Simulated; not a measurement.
This concerns the reaction energy. Reaction: 2 BC3 (P6/mmm) + K (bcc) → K(BC3)2 (Cmmm). Negative: the products are lower in energy.

K(BC3)2 (Cmmm), 9 atoms in the cell; this is a structure built by hand that this text hasn't matched to a measured one, k-point mesh 8×8×6 on the run's own vectors.
```yaml
crystal:
  lattice:
    - [-5.18878, 0.00000, 0.01574]
    - [2.60802, 0.00000, -4.48575]
    - [0.00000, -5.37214, 0.00000]
  atoms:
    - { symbol: C, position: [0.99206, 0.98664, 0.00000] }
    - { symbol: B, position: [0.16449, 0.33328, 0.00000] }
    - { symbol: B, position: [0.49920, 0.99857, 0.00000] }
    - { symbol: C, position: [0.67164, 0.34521, 0.00000] }
    - { symbol: C, position: [0.51113, 0.50571, 0.00000] }
    - { symbol: C, position: [0.67209, 0.82568, 0.00000] }
    - { symbol: C, position: [0.99161, 0.50617, 0.00000] }
    - { symbol: C, position: [0.15256, 0.82614, 0.00000] }
    - { symbol: K, position: [0.33188, 0.16594, 0.50000] }
```

BC3 (P6/mmm), 8 atoms in the cell; this is a structure built by hand that this text hasn't matched to a measured one, k-point mesh 10×12×12 on the run's own vectors.
```xyz
8
Lattice="0.0000 0.0000 3.6817 5.1583 0.0000 0.0000 -2.5792 4.4672 0.0000" Properties=species:S:1:pos:R:3 pbc="T T T"
C      1.2285     0.7093     0.0000
B      2.5792     1.4891     0.0000
B      0.0000     2.9782     0.0000
C      1.3506     3.7580     0.0000
C      3.9298     0.7093     0.0000
C      0.0000     1.4186     0.0000
C      2.5792     3.0487     0.0000
C     -1.3506     3.7580     0.0000
```

K (bcc, Im-3m), 1 atom in the cell, k-point mesh 16×16×16 on the run's own vectors. Conventional cell: a = b = c = 5.174 Å, α = β = γ = 90.00°.

Plane-wave PAW calculations with the program, its default PAW set, cutoff 420 eV, 500 eV for r2SCAN. The structures are at rest with PBE+D3(BJ); other levels are single points on them. Neutral cells; Fermi-Dirac smearing of at most 0.10 eV in the solids, energies taken to zero width. The lattices are those relaxed with PBE+D3(BJ), so at other levels the solids can be strained, which adds to the spread. A dispersion term (D3(BJ), or D4 for r2SCAN) was computed beside these levels and is taken off wherever the name lacks it. Nuclei at rest; no vibrational terms. No structure search was made; lower ones may exist.

Q: What is the computed value (r2SCAN)?

A: -2.13 eV, for 2 BC3 (P6/mmm) + K (bcc) → K(BC3)2 (Cmmm).

Q: List the value at the remaining levels and say how far they part.

A: 
```json
[
 {"Functional": "PBE", "value (eV)": "-1.99", "less r2SCAN": "0.14"},
 {"Functional": "r2SCAN+D4", "value (eV)": "-2.02", "less r2SCAN": "0.11"}
]
```

The levels shown span 0.14 eV, from r2SCAN (-2.13) to PBE (-1.99).
